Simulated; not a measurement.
Consider HfO$_{2}$ in the fluorite structure (space group Fm-3m, No. 225).

```
HfO2
1.0
    0.00000     2.52945     2.52945
    2.52945     0.00000     2.52945
    2.52945     2.52945     0.00000
Hf O
1 2
Direct
  0.00000   0.00000   0.00000
  0.25000   0.25000   0.25000
  0.75000   0.75000   0.75000
```

Cartesian axes are those of the cell as printed.

Computed with r2SCAN, no spin-orbit coupling, earlier PAW set.

For the base:

| Quantity | Value |
|---|---|
| Band gap | 4.30 eV |
| Shortest interatomic distance | 2.191 Å |

Now apply this change: a free-standing slab of 5 layers (15 atoms, each layer an O–Hf–O trilayer) is cut normal to [111], with 15 Å of vacuum and the in-plane cell held at bulk. The spacing d23 is that between the second and third atomic planes from the surface (Hf and O of the outermost trilayer).

Task: Predict the new excess energy per area of both faces, gap character, band gap, change of the spacing d23 from its bulk value of 0.730 Å and shortest interatomic distance.

Result: The excess energy per area of both faces (slab less bulk energy over the cell's area: twice a surface energy) amounts to 2.19 J/m²; the gap character comes out as direct at M; the band gap goes up by 0.20 eV (4.30 eV → 4.50 eV); the change of the spacing d23 from its bulk value of 0.730 Å amounts to +0.1 %; the shortest interatomic distance decreases by 0.058 Å to 2.133 Å.

The excess energy carries the mismatch between the slab's and the bulk's meshes. Spin-orbit coupling, missing from the scalar runs, can matter with Hf. Whether these cells are dynamically stable was not tested. This is not the structure that HfO2 has at room temperature and ambient pressure. Labels are those of the standard path for the cell's own space group.
